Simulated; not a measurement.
Ag, response to strain

Take Ag in the fcc (Cu type) structure (space group Fm-3m, No. 225; relaxed with 0.1 eV smearing) as the base.

```
Ag
1.0
    0.00000     2.05214     2.05214
    2.05214     0.00000     2.05214
    2.05214     2.05214     0.00000
Ag
1
Direct
  0.00000   0.00000   0.00000
```

Cartesian axes are those of the cell as printed.

Strains are applied to the cell and any free atomic positions relax.

Method: r2SCAN, without spin-orbit coupling.

Candidates:
(a) uniaxial strain ε_zz = −3.00 %
(b) uniaxial strain ε_zz = −1.00 %
(c) uniaxial strain ε_zz = −2.50 %
(d) uniaxial strain ε_zz = −2.00 %

Notes on the quantities. energy relative to the base: free energy F.

Problem. Order them by energy relative to the base, highest first.

Solution. (a) uniaxial strain ε_zz = −3.00 % (+6.4 meV/atom), (c) uniaxial strain ε_zz = −2.50 % (+4.4 meV/atom), (d) uniaxial strain ε_zz = −2.00 % (+2.8 meV/atom), (b) uniaxial strain ε_zz = −1.00 % (+0.7 meV/atom)

Stability against distortions was not tested.
